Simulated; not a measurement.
Ru on the 1x1 (110) surface of bcc W, one in a 2x2 cell, energies for each (28.7 Å²). Energies are against an atom of hcp Ru, without zero-point or thermal terms; each row is named by its start. No converged result for: 1 more start.

The numbers are results of PBE (plane waves to 420 eV, PAW), not measurements.

Set-up: 17 atoms, 6.6 Å thick at the start under the adsorbate (thin: gaps and levels are the slab's own); mesh 6x6x1; 0.1 eV smearing; dipole correction on; 8 atoms held, the rest relaxed; each run with such symmetry as its start has; spin-polarised, no spin-orbit, no U, no dispersion correction.

A negative adsorption energy means that the adsorbate is more stable on the surface than in its reference. Starts that drift may end in the same place. Heights count from the host atoms within 0.3 Å of the top one.

```csv
starting site,E_ads (eV),height (Å),nearest host atom (Å),bonded to,Δ work function (eV),lateral drift (Å),moment (μB)
top W,2.31,2.09,W 2.19,5 W,-0.90,0.0,0.0
hollow W-W-W,-0.04,1.76,W 2.41,4 W,-1.08,0.6,0.0
bridge W-W (span 3.2 Å),-0.04,1.76,W 2.41,4 W,-1.09,0.0,0.0
```
